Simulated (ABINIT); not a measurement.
**ABINIT run on Rh2BaB2 (I4/mmm, 5 atoms in the cell): self-consistent single point**

Method: PBEsol, norm-conserving pseudopotentials (PseudoDojo nc-sr-04 PBEsol standard) (plane waves; ABINIT).

The input file:

```
# Ba(BRh)2, PseudoDojo nc-sr-04 PBEsol standard
pp_dirpath "./"
pseudos "Rh.upf, Ba.upf, B.upf"
acell 3*1.0 Angstrom
rprim
        -1.9575000000    1.9575000000    5.6250000000
         1.9575000000   -1.9575000000    5.6250000000
         1.9575000000    1.9575000000   -5.6250000000
natom 5
ntypat 3
znucl 45 56 5
typat 1 1 2 3 3
xred
         0.7500000000    0.2500000000    0.5000000000
         0.2500000000    0.7500000000    0.5000000000
         0.0000000000    0.0000000000    0.0000000000
         0.3190000000    0.3190000000    0.0000000000
         0.6810000000    0.6810000000    0.0000000000
ecut 44
ixc -116133
occopt 7
tsmear 0.272 eV
nband 33
kptopt 1
ngkpt 5 5 5
nshiftk 1
shiftk 0 0 0
nstep 100
toldfe 1.0e-09
prtwf 0
prtden 0
enunit 2
```

Output, abridged:

```
 Symmetries : space group I4/m m m (#139); Bravais tI (body-center tetrag.)

 -outvars: echo values of preprocessed input variables --------
            acell      1.8897261329E+00  1.8897261329E+00  1.8897261329E+00 Bohr
             ecut      4.40000000E+01 Hartree
           enunit           2
              ixc     -116133
         kptrlatt        5    0    0      0    5    0      0    0    5
          kptrlen      3.69913891E+01
            natom           5
            nband          33
            ngfft          72      72      72
             nkpt          18
            nstep         100
             nsym          16
           ntypat           3
           occopt           7
            rprim     -1.9575000000E+00  1.9575000000E+00  5.6250000000E+00
                       1.9575000000E+00 -1.9575000000E+00  5.6250000000E+00
                       1.9575000000E+00  1.9575000000E+00 -5.6250000000E+00
          spgroup         139
           toldfe      1.00000000E-09 Hartree
           tsmear      9.99581651E-03 Hartree
            typat      1  1  2  3  3
             xred      7.5000000000E-01  2.5000000000E-01  5.0000000000E-01
                       2.5000000000E-01  7.5000000000E-01  5.0000000000E-01
                       0.0000000000E+00  0.0000000000E+00  0.0000000000E+00
                       3.1900000000E-01  3.1900000000E-01  0.0000000000E+00
                       6.8100000000E-01  6.8100000000E-01  0.0000000000E+00
            znucl       45.00000   56.00000    5.00000

== DATASET  1 ==================================================================

 Real(R)+Recip(G) space primitive vectors, cartesian coordinates (Bohr,Bohr^-1):
 R(1)= -3.6991389  3.6991389 10.6297095  G(1)=  0.0000000  0.1351666  0.0470380
 R(2)=  3.6991389 -3.6991389 10.6297095  G(2)=  0.1351666  0.0000000  0.0470380
 R(3)=  3.6991389  3.6991389-10.6297095  G(3)=  0.1351666  0.1351666  0.0000000
 Unit cell volume ucvol=  5.8181199E+02 bohr^3
 Angles (23,13,12)=  1.43612009E+02  1.43612009E+02  5.24078706E+01 degrees

 getcut: wavevector=  0.0000  0.0000  0.0000  ngfft=  72  72  72
         ecut(hartree)=     44.000   => boxcut(ratio)=   2.03527

12 -116133 2 -1 1568                          pspcod,pspxc,lmax,lloc,mmax
     nproj     2     2     2     0

12 -116133 3 -1 1938                          pspcod,pspxc,lmax,lloc,mmax
     nproj     2     2     2     2

12 -116133 1 -1 1534                          pspcod,pspxc,lmax,lloc,mmax
     nproj     2     2     0     0

   3.59947113E+03                                ecore*ucvol(ha*bohr**3)

_setup2: Arith. and geom. avg. npw (full set) are    8112.312    8112.299

--- !BeginCycle
solver: {iscf: 7, nstep: 100, nline: 4, wfoptalg: 0, }
tolerances: {toldfe: 1.00E-09, }
...

     iter   Etot(hartree)      deltaE(h)  residm     vres2
 ETOT  1  -267.28530584545    -2.673E+02 1.282E-01 1.047E+04
 ETOT  2  -265.53523426215     1.750E+00 6.692E-02 5.696E+04
 ETOT  3  -268.28850260014    -2.753E+00 1.341E-02 2.807E+03
 ETOT  4  -268.37084330588    -8.234E-02 2.016E-02 8.279E+02
 ETOT  5  -268.38949512512    -1.865E-02 2.295E-03 2.944E+02
 ETOT  6  -268.39927652209    -9.781E-03 3.775E-03 1.606E+01
   [... 4 lines left out ...]
 ETOT 11  -268.39975172583    -3.137E-08 1.036E-03 7.829E-05
 ETOT 12  -268.39975173586    -1.003E-08 7.280E-04 1.689E-06
 ETOT 13  -268.39975173696    -1.100E-09 4.388E-04 9.807E-07
 ETOT 14  -268.39975173720    -2.414E-10 2.976E-04 5.247E-08
 ETOT 15  -268.39975173726    -5.377E-11 1.734E-04 2.684E-09

 At SCF step   15, etot is converged :
  for the second time, diff in etot=  5.377E-11 < toldfe=  1.000E-09

 Cartesian components of stress tensor (hartree/bohr^3)
  sigma(1 1)=  1.16462780E-04  sigma(3 2)=  0.00000000E+00
  sigma(2 2)=  1.16462780E-04  sigma(3 1)=  0.00000000E+00
  sigma(3 3)=  1.34745305E-05  sigma(2 1)=  0.00000000E+00

 ----iterations are completed or convergence reached----

 reduced coordinates (array xred) for    5 atoms
       0.750000000000      0.250000000000      0.500000000000
       0.250000000000      0.750000000000      0.500000000000
       0.000000000000      0.000000000000      0.000000000000
       0.319000000000      0.319000000000      0.000000000000
       0.681000000000      0.681000000000      0.000000000000
 cartesian forces (eV/Angstrom) at end:
    1     -0.00000000000000     0.00000000000000    -0.00000000000000
    2     -0.00000000000000     0.00000000000000    -0.00000000000000
    3     -0.00000000000000    -0.00000000000000    -0.00000000000000
    4      0.00000000000000     0.00000000000000    -0.05227829700437
    5     -0.00000000000000    -0.00000000000000     0.05227829700437
 frms,max,avg= 1.9089335E-02 5.2278297E-02   0.000E+00  0.000E+00  0.000E+00 e/A
 length scales=  1.889726132886  1.889726132886  1.889726132886 bohr
              =  1.000000000000  1.000000000000  1.000000000000 angstroms
 Fermi (or HOMO) energy (hartree) =   0.35704   Average Vxc (hartree)=  -0.41505
 Eigenvalues (hartree) for nkpt=  18  k points:
 kpt#   1, nband= 33, wtk=  0.00800, kpt=  0.0000  0.0000  0.0000 (reduced coord)
  -2.54217   -2.54013   -1.37284   -1.37284   -1.36263   -1.36263   -1.35500   -1.35265
  -0.65977   -0.12100   -0.10562   -0.10562   -0.00083    0.04770    0.16917    0.18483
   0.19049    0.19049    0.25965    0.25965    0.26500    0.29223    0.30953    0.35160
   0.35160    0.35713    0.36472    0.38823    0.53071    0.53071    0.53150    0.58099
   0.58541
      occupation numbers for kpt#   1
   2.00000    2.00000    2.00000    2.00000    2.00000    2.00000    2.00000    2.00000
   2.00000    2.00000    2.00000    2.00000    2.00000    2.00000    2.00000    2.00000
   2.00000    2.00000    2.00000    2.00000    2.00000    2.00000    2.00000    1.55903
   1.55903    0.99001    0.27737    0.00001    0.00000    0.00000    0.00000    0.00000
   0.00000
 prteigrs : prtvol=0 or 1, do not print more k-points.

 Fermi (or HOMO) energy (eV) =   9.71565   Average Vxc (eV)= -11.29414
 Eigenvalues (   eV  ) for nkpt=  18  k points:
 kpt#   1, nband= 33, wtk=  0.00800, kpt=  0.0000  0.0000  0.0000 (reduced coord)
 -69.17588  -69.12046  -37.35699  -37.35699  -37.07907  -37.07907  -36.87139  -36.80743
 -17.95336   -3.29270   -2.87397   -2.87397   -0.02264    1.29795    4.60330    5.02959
   5.18353    5.18353    7.06550    7.06550    7.21115    7.95210    8.42276    9.56744
   9.56744    9.71806    9.92457   10.56427   14.44134   14.44134   14.46280   15.80965
  15.92970
 prteigrs : prtvol=0 or 1, do not print more k-points.

--- !EnergyTerms
comment             : Components of total free energy in Hartree
kinetic             :  8.77123376813396E+01
hartree             :  8.91618741493236E+01
xc                  : -4.65685736093694E+01
Ewald energy        : -1.55257238063258E+02
psp_core            :  6.18665685876289E+00
local_psp           : -2.67767141443509E+02
non_local_psp       :  1.81336177404838E+01
internal            : -2.68398466686226E+02
'-kT*entropy'       : -1.28505102931059E-03
total_energy        : -2.68399751737255E+02
total_energy_eV     : -7.30352867245115E+03
band_energy         : -2.29968488130213E+01
...

-Cartesian components of stress tensor (GPa)         [Pressure= -2.4164E+00 GPa]
- sigma(1 1)=  3.42645271E+00  sigma(3 2)=  0.00000000E+00
- sigma(2 2)=  3.42645271E+00  sigma(3 1)=  0.00000000E+00
- sigma(3 3)=  3.96434308E-01  sigma(2 1)=  0.00000000E+00

 Calculation completed.
```

The run converged in 15 iterations.

The starting cell comes from a database of published, mostly measured structures (it also holds non-ambient and calculated ones), without a prior relaxation at this level. Spin polarisation is off.

Cost on one core of a shared machine: roughly 9 min.
